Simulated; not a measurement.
## Carrier properties of ZnS (P6_3mc)

Consider the following.

```xyz
8
Lattice="3.7847 0.0000 0.0000 -1.8924 3.2777 0.0000 0.0000 0.0000 12.3926" Properties=species:S:1:pos:R:3 pbc="T T T"
Zn     1.8924     1.0926     9.2953
Zn     0.0000     2.1851     3.0990
Zn     0.0000     0.0000     6.1980
Zn     0.0000     0.0000     0.0017
S      1.8924     1.0926    11.6190
S      0.0000     2.1851     5.4227
S      0.0000     0.0000     8.5164
S      0.0000     0.0000     2.3201
```

Level of theory: r2SCAN, rigid bands (plane waves, PAW, scalar-relativistic). Condition of this run: functional r2SCAN on the same cell. Geometry: cell and atoms relaxed with PBEsol.

The band gap is 2.83 eV and the electron conductivity mass (300 K, dilute) is 0.21 (x), 0.21 (y), 0.198 (z) mₑ. The hole conductivity mass (300 K, dilute) is 0.99 (x), 0.99 (y), 1.29 (z) mₑ and the effective density of states N_c (300 K) is 2.2e18 cm⁻³. The effective density of states N_v (300 K) comes out as 5.9e19 cm⁻³, the density-of-states mass, electrons comes out as 0.199 mₑ and the density-of-states mass, holes is 1.77 mₑ. The Seebeck coefficient, n-type 1e19 cm⁻³, 300 K is -118 μV/K. The Seebeck coefficient, p-type 1e19 cm⁻³, 300 K is 378 μV/K. The best p-type power factor at 300 K for τ = 10 fs (best axis; densities from 1e16 to 1e21 cm⁻³ tried, whether or not they can be reached) is 12.1 μW/(cm·K²) at 3e20 cm⁻³.

Rigid bands; masses and Seebeck coefficients take one relaxation time τ for all states and one kind of carrier; polarons and phonon drag are left out. Spin-orbit coupling is left out; where it splits the top of the valence band, N_v and the p-type Seebeck coefficient come out somewhat high without it. Geometry: cell and atoms relaxed with PBEsol.

ZnS (P6_3mc) is not the form stable at room temperature and pressure; it is a metastable, high-pressure, high- or low-temperature or hypothetical form.
